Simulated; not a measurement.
## The (100) surface of RuAl in its 1x1 cell (cut with top plane Ru, bottom plane Ru), outermost plane spacing 1.50 Å in the ideal cut (one of several cuts of this face), with 1 Ru a cell over the bulk's ratio

All values below come from PBE (plane waves to 420 eV, PAW).

Model: 9-atom slab, Al4Ru5, 12.0 Å thick at the start, 12x12x1 mesh, Fermi-Dirac 0.1 eV, dipole correction, all atoms relaxed; start symmetry kept, larger cells not searched; no spin, no spin-orbit, no U.

The work function of the top face is 4.28 eV and the energy released by relaxation is 0.069 eV. The cost comes out as very roughly 3.0 core-minutes.
